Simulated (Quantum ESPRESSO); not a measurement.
Quantum ESPRESSO 7.5, DFT, PBE, plane waves, PseudoDojo 0.5 standard norm-conserving PBE (local tails restored to the Coulomb form): Al(100) slab of 9 layers, 1x1, atoms displaced (Al9), unrelaxed, 9 atoms. Basis and mesh were picked for this test and aren't claimed converged.

```json
{
 "cell": "2.86, 2.86, 40.20 Å; 90, 90, 90°",
 "distance_to_the_nearest_atom": "2.80 to 2.86 Å",
 "task": "scf",
 "k mesh": "6×6×1",
 "ecutwfc": "40 Ry",
 "ecutrho": "160 Ry",
 "occupations": "smearing",
 "smearing": "mv",
 "degauss": "0.02 Ry",
 "conv_thr": "9e-09 Ry",
 "tprnfor": "true",
 "tstress": "false",
 "k-point pools (-nk)": "8",
 "diagonalization": "david (default)",
 "k-points computed": "20",
 "bands": "18",
 "electrons": "27",
 "G-vectors of the density": "76045",
 "FFT grid": "24×24×320"
}
```

Settings of this run: mixing_mode = TF, mixing_beta = 0.4, mixing_ndim = 8; 8 ranks.

```
SCF iteration  band solver's avg # of iterations (first pass)  estimated scf accuracy (Ry)
-------------  ----------------------------------------------  ---------------------------
1                                                         2.9                   0.67853820
2                                                         1.2                   0.41379017
3                                                         1.2                   0.02232084
4                                                         6.0                   0.01698972
5                                                         2.6                   0.04255689
6                                                         1.1                   0.03241211
7                                                         1.0                   0.01356255
8                                                         1.1                   0.00595339
9                                                         1.3                   0.00918317
10                                                        2.0                   0.00858705
11                                                        1.4                   0.00566228
12                                                        1.6                   0.00421884
13                                                        3.0                   0.00222343
14                                                        2.1                   0.00258616
15                                                        1.1                   0.00212721
16                                                        1.1                   0.00147981
17                                                        1.7                   0.00141360
18                                                        1.4                   0.00101713
19                                                        2.9                   0.00078506
20                                                        2.3                   0.00067563
21                                                        3.2                   0.00051947
22                                                        1.7                   0.00044399
23                                                        1.8                   0.00029866
24                                                        1.9                   0.00017059
25                                                        2.3                   0.00009015
26                                                        2.6                   0.00003678
27                                                        3.0                   0.00000940
28                                                        2.8                   0.00000376
29                                                        3.0                   0.00000084
30                                                        2.8                   0.00000040
31                                                        3.0                   0.00000024
32                                                        2.8                   0.00000009
33                                                        2.1                   0.00000005
34                                                        2.2                   0.00000003
35                                                        3.0                   0.00000002
36                                                        2.7                      9.0E-09
```

It converged after 36 SCF iterations.

The cycle is slow. Which setting should be changed?

One answer among several that fit: mixing_mode = plain (20 SCF iterations), all else kept. The other changes of this size gave: mixing_beta = 1 (22); mixing_mode = local-TF (23); mixing_beta = 0.7 (30); mixing_beta = 0.2 (58); mixing_beta = 0.1 (84). The first change moves the result by: energy equal as printed, forces (largest component) 0.086 meV/Å. Counts are of single runs.
